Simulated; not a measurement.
## (GaSb)11/(InSb)9 zinc blende (110) superlattice on InSb (the substrate's cell is 0.3 % off cubic on its mesh, so the two in-plane strains differ)

A (110) superlattice of 11 layers of GaSb and 9 of InSb (both in the zinc blende type), in-plane lattice that of InSb; the cell holds Ga11Sb20In9; the substrate's cell, relaxed on its own mesh, departs from cubic by 0.3 %.

These are PBE (plane waves to 420 eV, PAW) values and carry that method's errors. No spin–orbit coupling; with elements this heavy it can move edges by tenths of an eV. Its k-point mesh 7×5×1, Fermi–Dirac width 0.01 eV.

- period = 44.60 Å
- in-plane lattice vector = 4.696 Å
- strain of bulk GaSb held on this lattice, in plane and along the normal = +6.87 and +6.59 %, then -3.07 %
- PBE gap of the superlattice over the mesh and listed points off it = closed, bands overlapping by 0.2 eV

```yaml
crystal:
  lattice:
    - [4.69647, 0.00000, 0.00000]
    - [0.00000, 6.62475, 0.00000]
    - [0.00000, 0.00000, 44.59877]
  atoms:
    - { symbol: Ga, position: [0.00000, 0.00015, 0.99842] }
    - { symbol: Sb, position: [0.50000, 0.23269, 0.99886] }
    - { symbol: Ga, position: [0.50000, 0.49710, 0.04597] }
    - { symbol: Sb, position: [0.00000, 0.73594, 0.04560] }
    - { symbol: Ga, position: [0.00000, 0.99717, 0.09352] }
    - { symbol: Sb, position: [0.50000, 0.23764, 0.09377] }
    - { symbol: Ga, position: [0.50000, 0.49769, 0.14167] }
    - { symbol: Sb, position: [0.00000, 0.73804, 0.14153] }
    - { symbol: Ga, position: [0.00000, 0.99795, 0.18948] }
    - { symbol: Sb, position: [0.50000, 0.23816, 0.18956] }
    - { symbol: Ga, position: [0.50000, 0.49818, 0.23745] }
    - { symbol: Sb, position: [0.00000, 0.73850, 0.23745] }
    - { symbol: Ga, position: [0.00000, 0.99795, 0.28541] }
    - { symbol: Sb, position: [0.50000, 0.23816, 0.28533] }
    - { symbol: Ga, position: [0.50000, 0.49769, 0.33323] }
    - { symbol: Sb, position: [0.00000, 0.73804, 0.33336] }
    - { symbol: Ga, position: [0.00000, 0.99717, 0.38137] }
    - { symbol: Sb, position: [0.50000, 0.23764, 0.38112] }
    - { symbol: Ga, position: [0.50000, 0.49710, 0.42892] }
    - { symbol: Sb, position: [0.00000, 0.73594, 0.42929] }
    - { symbol: Ga, position: [0.00000, 0.00015, 0.47648] }
    - { symbol: Sb, position: [0.50000, 0.23269, 0.47603] }
    - { symbol: In, position: [0.50000, 0.50626, 0.52654] }
    - { symbol: Sb, position: [0.00000, 0.76196, 0.52614] }
    - { symbol: In, position: [0.00000, 0.00918, 0.57933] }
    - { symbol: Sb, position: [0.50000, 0.26031, 0.57976] }
    - { symbol: In, position: [0.50000, 0.50964, 0.63238] }
    - { symbol: Sb, position: [0.00000, 0.75936, 0.63213] }
    - { symbol: In, position: [0.00000, 0.00932, 0.68480] }
    - { symbol: Sb, position: [0.50000, 0.25885, 0.68491] }
    - { symbol: In, position: [0.50000, 0.50955, 0.73745] }
    - { symbol: Sb, position: [0.00000, 0.75896, 0.73745] }
    - { symbol: In, position: [0.00000, 0.00932, 0.79010] }
    - { symbol: Sb, position: [0.50000, 0.25885, 0.78998] }
    - { symbol: In, position: [0.50000, 0.50964, 0.84252] }
    - { symbol: Sb, position: [0.00000, 0.75936, 0.84277] }
    - { symbol: In, position: [0.00000, 0.00918, 0.89556] }
    - { symbol: Sb, position: [0.50000, 0.26031, 0.89514] }
    - { symbol: In, position: [0.50000, 0.50626, 0.94835] }
    - { symbol: Sb, position: [0.00000, 0.76196, 0.94876] }
```
